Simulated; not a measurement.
Subject: the surface energy of the clean, stoichiometric, Al-terminated Al2O3(0001) slab, the mean of its two faces. Reaction: 6 Al2O3 (corundum) → cell A.

Cell A: a slab of Al2O3 (corundum, R-3c) cut along (0001), 30 atoms, hexagonal cell of 4.81 Å (20.0 Å²), symmetry P-3, 11.1 Å thick under 17 Å of vacuum, in-plane vectors held at the crystal's; planes from bottom to top: AlO3 | Al2 | O3 | Al × 2 | O3 | Al × 2 | O3 | Al × 2 | O3 | Al2 | AlO3; outermost atoms, relaxed inward almost into the O planes: on each face one Al bound to 3 O at 1.70 Å; spin state with PBE: run without spin, k-point mesh 7×7×1.
```
CELL_PARAMETERS angstrom
      4.80801     0.00000     0.00000
     -2.40401     4.16386     0.00000
      0.00000     0.00000    28.62885
ATOMIC_POSITIONS crystal
  Al 0.00000 0.00000 0.69445
  Al 0.33333 0.66667 0.30555
  Al 0.66667 0.33333 0.66021
  Al 0.66667 0.33333 0.33979
  Al 0.33333 0.66667 0.41600
  Al 0.66667 0.33333 0.43181
  Al 0.00000 0.00000 0.34922
  Al 0.00000 0.00000 0.49082
  Al 0.66667 0.33333 0.56819
  Al 0.00000 0.00000 0.58400
  Al 0.33333 0.66667 0.50918
  Al 0.33333 0.66667 0.65078
  O  0.32347 0.01534 0.30914
  O  0.00987 0.65133 0.69086
  O  0.98466 0.30812 0.30914
  O  0.34867 0.35854 0.69086
  O  0.69188 0.67653 0.30914
  O  0.64146 0.99013 0.69086
  O  0.63899 0.66539 0.46185
  O  0.35604 0.33444 0.38485
  O  0.33461 0.97361 0.46185
  O  0.66556 0.02160 0.38485
  O  0.02639 0.36101 0.46185
  O  0.97840 0.64396 0.38485
  O  0.97729 0.33223 0.61515
  O  0.69434 0.00128 0.53815
  O  0.66777 0.64507 0.61515
  O  0.99872 0.69306 0.53815
  O  0.35493 0.02271 0.61515
  O  0.30694 0.30566 0.53815
```

Reference: Al2O3 (corundum, R-3c), 10 atoms in the cell, a perfect crystal on lattice vectors that match the other cells', k-point mesh 7×7×7 on the run's own vectors.

All numbers come from an electronic-structure code, plane waves with PAW, its PAW set soft_1, cutoff 420 eV, 500 eV for r2SCAN. The structures are at rest with PBE, within the held lattices; other levels are single points on them. HSE06 runs on coarser k-point meshes, mended by the PBE difference between the two meshes. Neutral cells; Fermi-Dirac smearing of at most 0.05 eV in the solids, energies taken to zero width. The lattices are those relaxed with PBE, so at other levels the solids can be strained, which adds to the spread. Larger cells are relaxed from a start prepared with the learned potential CHGNet till forces fall under 0.03 eV/Å, which some starts already meet. A dispersion term (D3(BJ), or D4 for r2SCAN) was computed beside these levels and is taken off wherever the name lacks it. Static lattices, no vibrational contributions. Cells are local rest points, mostly with their start's symmetry. No correction for cell size. Cell A has symmetry P-3 and got no random move, so less symmetric positions, which may lie lower, weren't tried.

Problem. Predict the value from r2SCAN.

Solution. 1.76 J/m², for 6 Al2O3 (corundum) → cell A.

Problem. List the value at the remaining levels and say how far they part.

Solution. 
| Functional | value (J/m²) | less r2SCAN |
|---|---|---|
| PBE | 1.53 | -0.23 |
| HSE06 | 1.61 | -0.15 |

The levels span 0.23 J/m², from PBE (1.53) to r2SCAN (1.76).
